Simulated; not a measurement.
Step 3 of the relaxation of F on the Se site in monolayer 1H WSe2, charge 0: positions (Å) and forces (eV/Å). These are PBE, PAW (plane waves to 420 eV) values and carry that method's errors. 3×3×1 Γ-centred k-points, spin-polarised from a moment of 1 μB. The relaxation began from host sites, with small random moves.

```
48
Lattice="13.2809 0.0000 0.0000 -6.6404 11.5016 0.0000 0.0000 0.0000 20.0000" Properties=species:S:1:pos:R:3:forces:R:3 pbc="T T T"
W      0.0561     1.8849     9.9619    0.1172    0.0776    0.3126
F      1.6888     1.1896    11.3568   -0.0390    0.3111   -0.1451
Se     1.6692     0.9715     8.2398   -0.0649   -0.1569   -0.0303
W     -1.6614     4.7919    10.0256    0.0658   -0.0186    0.0284
Se     0.0238     3.7774    11.6747   -0.0620    0.0248   -0.0544
Se    -0.0145     3.8192     8.3304   -0.0247    0.0079   -0.0509
W     -3.3197     7.6647    10.0182    0.0229    0.0280   -0.0634
Se    -1.6560     6.7140    11.7036   -0.0204    0.0231    0.0109
Se    -1.6627     6.7020     8.3394   -0.0006   -0.0003    0.0154
W     -4.9819    10.5880     9.9184   -0.0159   -0.5617   -0.4214
Se    -3.3667     9.6476    11.6585   -0.0597    0.0073    0.0410
Se    -3.3270     9.5612     8.3039   -0.0193    0.0122    0.0278
W      3.2766     1.8882     9.9527   -0.0561    0.1289    0.4996
Se     4.9121     0.9487    11.6741    0.0373    0.0464   -0.0411
Se     4.9816     0.9730     8.3213    0.0049    0.0362   -0.0327
W      1.6607     4.7641    10.0039    0.0046    0.0366   -0.0244
Se     3.2958     3.7773    11.6765    0.0821    0.0022   -0.0908
Se     3.3331     3.8241     8.3249    0.0511   -0.0178   -0.0564
W     -0.0048     7.6644    10.0145    0.0229   -0.0226   -0.0033
Se     1.6619     6.6908    11.6818   -0.0044    0.0096    0.0149
Se     1.6612     6.7007     8.3396   -0.0064    0.0084   -0.0060
W     -1.6839    10.5500     9.9912    0.0128    0.0056    0.0003
Se    -0.0160     9.5959    11.6785    0.0053   -0.0193   -0.0023
Se     0.0030     9.5871     8.3367    0.0054   -0.0175    0.0006
W      6.6308     1.9178    10.0286   -0.0310   -0.0287    0.0271
Se     8.3013     0.9522    11.7024    0.0100    0.0054   -0.0220
Se     8.3014     0.9661     8.3502    0.0175    0.0026    0.0193
W      4.9807     4.7843    10.0263   -0.0245    0.0441    0.0175
Se     6.6329     3.8273    11.7143   -0.0118   -0.0063   -0.0030
Se     6.6455     3.8334     8.3532   -0.0206   -0.0218    0.0104
W      3.3285     7.6612    10.0144    0.0000    0.0048   -0.0082
Se     4.9833     6.7130    11.7010    0.0056    0.0003   -0.0061
Se     4.9866     6.6980     8.3409    0.0068   -0.0033    0.0172
W      1.6680    10.5452    10.0165   -0.0524   -0.0206   -0.0083
Se     3.3490     9.5922    11.6777   -0.0170    0.0085   -0.0040
Se     3.3257     9.5810     8.3335   -0.0044    0.0245    0.0010
W      9.9710     1.9161    10.0295    0.0968    0.0170    0.0207
Se    11.6988     0.9525    11.6753   -0.0791    0.0013   -0.0223
Se    11.6318     0.9849     8.3244   -0.0394   -0.0055   -0.0321
W      8.2993     4.7853    10.0385    0.0154    0.0140   -0.0323
Se     9.9696     3.8284    11.7113   -0.0017   -0.0065    0.0156
Se     9.9572     3.8339     8.3560    0.0042   -0.0251    0.0013
W      6.6457     7.6668    10.0150   -0.0347    0.0066   -0.0342
Se     8.3013     6.7157    11.7040    0.0029    0.0200   -0.0020
Se     8.3041     6.6933     8.3498   -0.0084    0.0191    0.0296
W      5.0088    10.5551     9.9862    0.0053   -0.0536    0.0445
Se     6.6846     9.6468    11.6591    0.0727    0.0308    0.0228
Se     6.6502     9.5621     8.3010    0.0291    0.0212    0.0192
```

The cell's energy here lies 0.12 eV above the relaxed end, reached after 7 steps.
